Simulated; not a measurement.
HfN, response to strain

The reference is HfN in the rock salt structure (space group Fm-3m, No. 225; a = 4.5482 Å; relaxed with 0.1 eV smearing). Axes: x, y, z lie along the cube axes.

Strains are applied to the cell and any free atomic positions relax; under stress the whole cell relaxes.

Levels (PAW): PBE (420 eV, spin-orbit coupling left out); r2SCAN (500 eV, no SOC).

The base cell above is that of PBE; each level relaxes its own structures.

Notes on the quantities. energy relative to the base: free energy F.

```csv
case,"energy relative to the base, PBE","energy relative to the base, r2SCAN"
isotropic strain +0.90 %,+6.8 meV/atom,+7.2 meV/atom
uniaxial strain ε_yy = −4.11 %,+42 meV/atom,___
"uniaxial stress, 3 GPa tension along x",+0.6 meV/atom,+0.6 meV/atom
tensor shear ε_yz = +3.47 %,+21 meV/atom,___
"uniaxial stress, 5 GPa compression along z",+1.6 meV/atom,+1.5 meV/atom
```

Problem. What belongs in the blanks?

Solution. 
- uniaxial strain ε_yy = −4.11 %, energy relative to the base, r2SCAN: +44 meV/atom
- tensor shear ε_yz = +3.47 %, energy relative to the base, r2SCAN: +23 meV/atom

The two levels differ by at most about 2.0 meV/atom. They put the cases in the same order.

Stability under load was not tested beyond the relaxation. The final runs are not spin-polarised. An odd electron count without spin: HfN.
